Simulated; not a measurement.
## PbI2: response to strain

Consider PbI₂ in the CdI2 type structure (space group P-3m1, No. 164; a = 4.5599 Å, c = 7.0539 Å). Axes: x lies along a and z along c of the hexagonal cell.

Strains are applied to the cell and any free atomic positions relax; under biaxial strain the out-of-plane vector relaxes too.

Method: r2SCAN+rVV10, PAW, 500 eV (no spin-orbit coupling).

Notes on the quantities. pressure: mean of the normal stresses, compression positive.

```tsv
change	electron mass	band gap	pressure
base	1.3 mₑ along k, 0.24 mₑ across (at A)	2.58 eV	0.00 GPa
biaxial strain −4.20 %, plane normal [001], relaxed out of plane	0.91 mₑ along k, 0.23 mₑ across (at A)	2.69 eV	0.94 GPa
biaxial strain +0.91 %, plane normal [001], relaxed out of plane	1.4 mₑ along k, 0.25 mₑ across (at A)	2.57 eV	-0.17 GPa
isotropic strain −2.31 %	0.99 mₑ along k, 0.23 mₑ across (at A)	2.46 eV	1.31 GPa
isotropic strain +0.15 %	1.3 mₑ along k, 0.24 mₑ across (at A)	2.59 eV	-0.06 GPa
isotropic strain +1.11 %	1.4 mₑ along k, 0.25 mₑ across (at A)	2.63 eV	-0.42 GPa
isotropic strain +3.58 %	2.0 mₑ along k, 0.27 mₑ across (at A)	2.61 eV	-1.05 GPa
uniaxial strain ε_zz = +2.49 %	1.3 mₑ along k, 0.25 mₑ across (at A)	2.67 eV	-0.25 GPa
uniaxial strain ε_zz = +2.81 %	1.3 mₑ along k, 0.25 mₑ across (at A)	2.68 eV	-0.28 GPa
tensor shear ε_xy = −0.69 %	–	2.58 eV	0.00 GPa
```

Spin-orbit coupling, missing from the scalar runs, can matter with I and Pb. Masses are band curvatures over ±0.01 Å⁻¹ around the edge. Along k means along the line from Γ to the band edge. Stability against distortions was not tested.
